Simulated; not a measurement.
Start of a relaxation of Au-slab on TiB2(0001), Ti-ended-slab (a run towards one local minimum of the spacing) (layers strained to one cell):

```yaml
crystal:
  lattice:
    - [2.98820, 0.00000, 0.00000]
    - [-1.49410, 2.58786, 0.00000]
    - [0.00000, 0.00000, 34.18500]
  atoms:
    - { symbol: Ti, position: [0.00000, 0.00000, 0.26327] }
    - { symbol: Ti, position: [0.00000, 0.00000, 0.35717] }
    - { symbol: Ti, position: [0.00000, 0.00000, 0.45108] }
    - { symbol: B, position: [0.33333, 0.66667, 0.31022] }
    - { symbol: B, position: [0.66667, 0.33333, 0.31022] }
    - { symbol: B, position: [0.33333, 0.66667, 0.40412] }
    - { symbol: B, position: [0.66667, 0.33333, 0.40412] }
    - { symbol: Au, position: [0.00000, 0.00000, 0.52900] }
    - { symbol: Au, position: [0.33333, 0.66667, 0.59825] }
    - { symbol: Au, position: [0.66667, 0.33333, 0.66749] }
    - { symbol: Au, position: [0.00000, 0.00000, 0.73674] }
```

Level of theory: PBE+D3(BJ) (plane waves to 420 eV, PAW). Scalar-relativistic, without spin–orbit coupling; the runs are not spin-polarised. Its k-point mesh 18×18×1, Fermi–Dirac width 0.05 eV. A dipole correction is on.

Held fixed: the whole cell; x and y of atoms 10, 11 are held; free forces relaxed under 0.012 eV/Å.

### Question
What does it relax into, and how much energy is released?

### Answer
The energy falls by 0.097 eV, and the end has space group P3m1, which the start had and the run cannot lower; the largest move of an atom within the cell is 0.246 Å (Au11).

```yaml
crystal:
  lattice:
    - [2.98820, 0.00000, 0.00000]
    - [-1.49410, 2.58786, 0.00000]
    - [0.00000, 0.00000, 34.18500]
  atoms:
    - { symbol: Ti, position: [0.00000, 0.00000, 0.26752] }
    - { symbol: Ti, position: [0.00000, 0.00000, 0.35984] }
    - { symbol: Ti, position: [0.00000, 0.00000, 0.45179] }
    - { symbol: B, position: [0.33333, 0.66667, 0.31266] }
    - { symbol: B, position: [0.66667, 0.33333, 0.31266] }
    - { symbol: B, position: [0.33333, 0.66667, 0.40677] }
    - { symbol: B, position: [0.66667, 0.33333, 0.40678] }
    - { symbol: Au, position: [0.00000, 0.00000, 0.52667] }
    - { symbol: Au, position: [0.33333, 0.66667, 0.59550] }
    - { symbol: Au, position: [0.66667, 0.33333, 0.66198] }
    - { symbol: Au, position: [0.00000, 0.00000, 0.72954] }
```
